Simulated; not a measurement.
Al (fcc), Σ5 (001) twist. One Sc atom replaces one Al atom in a bicrystal of 47 atoms (one solute to 41 Å² of one boundary, a high coverage); atoms relaxed, cell held. Energies count from the site farthest from both boundaries, which lies only 5.0 Å away; negative means that the solute is drawn to the site. The cell is neutral. k-points: Γ-centred 5×5×2 mesh; occupations: Fermi-Dirac, 0.10 eV; spin polarisation not allowed. No spin-orbit coupling.

Sites tried, by distance from the nearest boundary plane (Å): 0.67, 1.04, 1.05, 1.12.

Does Sc segregate by the program with PBE, and with what energy at each site?

0.67 Å: 0.13 eV; 1.04 Å: 0.31 eV; 1.05 Å: 0.04 eV; 1.12 Å: 0.03 eV. No site tried binds it by more than 0.05 eV.
